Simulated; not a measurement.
```yaml
crystal:
  lattice:
    - [6.65103, 0.00000, 0.00000]
    - [-3.32551, 5.75996, 0.00000]
    - [0.00000, 0.00000, 10.75181]
  atoms:
    - { symbol: Zn, position: [0.20295, 0.35147, 0.01369] }
    - { symbol: Zn, position: [0.17224, 0.33612, 0.49250] }
    - { symbol: Zn, position: [0.16667, 0.83333, 0.99654] }
    - { symbol: Zn, position: [0.16667, 0.83333, 0.50656] }
    - { symbol: Zn, position: [0.64853, 0.35147, 0.01369] }
    - { symbol: Zn, position: [0.66388, 0.33612, 0.49250] }
    - { symbol: Zn, position: [0.64853, 0.79705, 0.01369] }
    - { symbol: Zn, position: [0.66388, 0.82776, 0.49250] }
    - { symbol: Zn, position: [0.32956, 0.15911, 0.25404] }
    - { symbol: Zn, position: [0.33531, 0.17062, 0.74967] }
    - { symbol: Zn, position: [0.32956, 0.67044, 0.25404] }
    - { symbol: Zn, position: [0.33531, 0.66469, 0.74967] }
    - { symbol: Zn, position: [0.83333, 0.16667, 0.24866] }
    - { symbol: Zn, position: [0.83333, 0.16667, 0.70897] }
    - { symbol: Zn, position: [0.84089, 0.67044, 0.25404] }
    - { symbol: Zn, position: [0.82938, 0.66469, 0.74967] }
    - { symbol: O, position: [0.17281, 0.33641, 0.19900] }
    - { symbol: O, position: [0.17681, 0.33840, 0.67859] }
    - { symbol: O, position: [0.16667, 0.83333, 0.18673] }
    - { symbol: O, position: [0.16667, 0.83333, 0.69403] }
    - { symbol: O, position: [0.66359, 0.33641, 0.19900] }
    - { symbol: O, position: [0.66160, 0.33840, 0.67859] }
    - { symbol: O, position: [0.66359, 0.82719, 0.19900] }
    - { symbol: O, position: [0.66160, 0.82319, 0.67859] }
    - { symbol: O, position: [0.33024, 0.16047, 0.43936] }
    - { symbol: O, position: [0.33377, 0.16754, 0.93936] }
    - { symbol: O, position: [0.33024, 0.66976, 0.43936] }
    - { symbol: O, position: [0.33377, 0.66623, 0.93936] }
    - { symbol: O, position: [0.83333, 0.16667, 0.43879] }
    - { symbol: Se, position: [0.83333, 0.16667, 0.92906] }
    - { symbol: O, position: [0.83953, 0.66976, 0.43936] }
    - { symbol: O, position: [0.83246, 0.66623, 0.93936] }
```

The mixing enthalpy is taken against the end members in the wurtzite type (which need not be the stable form of ZnSe), relaxed in the same cell and mesh.

The numbers are results of PBE (plane waves to 420 eV, PAW), not measurements. Spin–orbit coupling is left out; PBE gaps are too small against experiment. Its k-point mesh 4×4×2, Fermi–Dirac width 0.01 eV.

Task: Give the composition and order of this alloy cell, and its volume, bond lengths, mixing enthalpy and gap.

Result: A 32-atom cell of Zn(O,Se) started in the wurtzite structure, site fractions O 0.938, Se 0.062, short-range order -0.07 among the nearest mixed sites of the first mixed sublattice (0 is random, a negative value favours unlike neighbours), space group P3m1 at the end, an ordered arrangement that its symmetry holds.
* **volume per atom**: 12.87 Å³
* **O–Zn bonds (within 1.22 times the sum of covalent radii)**: 2.015 Å on average, from 1.989 to 2.045 (60)
* **Se–Zn bonds (within 1.22 times the sum of covalent radii)**: 2.328 Å on average, from 2.315 to 2.366 (4)
* **mixing enthalpy per site of the mixed sublattice**: 89 meV
* **departure of the mean lattice parameter from Vegard's line**: under 0.15 %, inside the noise of the relaxations
* **PBE gap over the mesh and listed points off it**: 0.20 eV
